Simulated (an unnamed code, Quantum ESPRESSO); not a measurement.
TcNi (P-6m2, 2 atoms in the cell) computed with different codes at matched settings

Self-consistent single point, at a second geometry (lattice scaled by 0.98). First geometry:

```
TcNi
1.0
    2.64487     0.00000     0.00000
   -1.32244     2.29053     0.00000
    0.00000     0.00000     4.18622
Ni Tc
1 1
Cartesian
  0.00000   0.00000   2.09311
  1.32244   0.76351   0.00000
```

Shared settings, as the unnamed code writes them: kpoints.mp_grid.grid = 19 19 11; scf.occupations.method = fermi_dirac; scf.occupations.width = 0.1 eV. Potentials and cutoffs stand in the table.

| code | model | ΔF from the first geometry (meV/atom) | pressure (GPa) | cutoff |
|---|---|---|---|---|
| Quantum ESPRESSO | LDA (PZ), PSlibrary PAW (LDA) pseudopotentials | -24.3 | 3.03 | 65 Ry |
| unnamed code | LDA (PW92), PAW files | -28.2 | 2.57 | default |

For Quantum ESPRESSO (by 0.5 GPa) the energy change implies a higher mean pressure, against the two pressures, than for the other programs: a sign of finite-basis (Pulay) stress.

On the unnamed code's run: spin polarisation is off.

The spread over the programs that give each value: ΔF from the first geometry within 3.9 meV/atom; pressure within 0.46 GPa.

The unnamed code's pressure is given at a fixed set of plane waves, as the other plane-wave codes print theirs; with its correction for the finite basis it is 2.63 GPa. The same LDA comes in different parametrisations, which differ slightly.

The starting cell comes from a database of computed structures (which also holds hypothetical and non-ambient phases and stackings), without a prior relaxation at this level. Its lattice was rescaled by a random factor within 2.5 % of one. For this run, on top of that: lattice scaled by 0.98.

Keys are those of the unnamed code.
